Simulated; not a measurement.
ScCd (Pm-3m), PBEsol, DFPT electron-phonon coupling, linearised Boltzmann equation: phonon-limited resistivity 22.6 μΩ·cm at 300 K, 30.6 μΩ·cm at 400 K, current-weighted mean free path 5.4 nm.

Estimate the electronic thermal conductivity at 300 K by the Wiedemann-Franz law (L₀ = 2.44×10⁻⁸ W·Ω/K²).

L₀T/ρ = 2.44×10⁻⁸ × 300/(22.6×10⁻⁸) = 32.4 W/(m·K). Inelastic scattering puts the true Lorenz number somewhat under L₀ near and below the Debye temperature.

Estimate the resistivity of a 40 nm square wire with diffuse walls from ρ ≈ ρ₀(1 + 3ℓ/4d).

1 + 0.75 × 5.4/40 = 1.10, so ρ ≈ 24.9 μΩ·cm and a line 1 μm long has 156 Ω. The formula is the free-electron limit for d well above ℓ; grain boundaries add to it.

What is the classical skin depth at 1 GHz (nonmagnetic, μ₀ = 1.257×10⁻⁶ H/m)?

δ = √(ρ/(π f μ₀)) = 7570 nm.

A metal at this level (no band gap). Only scattering by harmonic phonons is included (no impurities, grain boundaries, electron-electron scattering or thermal expansion). Spin-orbit coupling is left out. Halving the electron mesh (24x24x24) moves the resistivity by up to 9 % at 300 K, the mean free path by up to 3 %. Smearing 0.20 eV; phonons on a 4x4x4 q mesh, which this run doesn't test.

Computed structure with no diffraction record at hand here (it may be known, metastable or hypothetical): ScCd (Pm-3m).
